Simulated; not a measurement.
Start from Sn₂Pt in the cubic Laves (MgCu2 type) structure (space group Fd-3m, No. 227; a = 8.3599 Å; a hypothetical phase, not in the database extracts checked).

(Cell as relaxed with PBE.)

Levels (PAW): PBE (420 eV, scalar-relativistic without spin-orbit coupling); PBEsol (420 eV, without spin-orbit coupling).

Each level relaxes its own structure.

```
quantity                  PBE  PBEsol
-------------------  --------  ------
volume per atom      24.34 Å³       …
lattice parameter a   8.360 Å       …
band gap                 zero       …
```

### Question
Predict the PBEsol column.

### Answer

- volume per atom, PBEsol: 23.00 Å³
- lattice parameter a, PBEsol: 8.203 Å
- band gap, PBEsol: zero

PBE's volume per atom lies 1.34 Å³ above PBEsol's (5.8 %); PBE's lattice parameter a lies 0.157 Å above PBEsol's (1.9 %); the two agree on the band gap. Neither level is exact; PBEsol is the comparison here, not a measurement.

Stability against distortions was not tested. The final runs are not spin-polarised.
